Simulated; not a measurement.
Take NaCl in the rock salt structure (space group Fm-3m, No. 225; a = 5.6955 Å) as the base. Axes: x, y, z lie along the cube axes.

Method: PBE, PAW, cutoff 420 eV, no spin-orbit coupling.

For the base:

The band gap is 5.00 eV.

Modification: biaxial strain +0.99 %, plane normal [001], relaxed out of plane (Cartesian); in-plane vectors clamped, the third vector and the atoms free.

Estimate the effect on the band gap and out-of-plane strain.

The band gap falls by 0.06 eV, from 5.00 eV to 4.94 eV; the out-of-plane strain amounts to -0.50 %.

Semilocal Kohn–Sham gaps tend to fall short of experiment. Whether these cells are dynamically stable was not tested.
